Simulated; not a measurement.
## CuAl2 (Fm-3m): band-structure transport figures

Input:

```
Al2Cu
1.0
   -2.02490     2.02490     2.86364
    2.02490    -2.02490     2.86364
    2.02490     2.02490    -2.86364
Al Cu
2 1
Direct
  0.75000   0.25000   0.50000
  0.25000   0.75000   0.50000
  0.50000   0.50000   0.00000
```

Method: PBEsol, rigid bands (plane waves, PAW, scalar-relativistic). How the cell was made: cell and atoms relaxed with PBEsol.

```
Property                                                           Value
------------------------------------  ----------------------------------
density of states at the Fermi level  0.840 states/(eV·cell), both spins
bare Sommerfeld coefficient                    0.66 mJ/(mol of atoms·K²)
Drude plasma energy                                               8.1 eV
root-mean-square Fermi velocity                                1.2e6 m/s
resistivity times τ                                     7.5 ×10⁻²² Ω·m·s
```

A metal at this level (no band gap); rigid bands, thermally averaged at 300 K, both spins. Spin-orbit coupling is left out. τ is one relaxation time for all states.

CuAl2 (Fm-3m) is not the form stable at room temperature and pressure; it is a metastable, high-pressure, high- or low-temperature or hypothetical form.
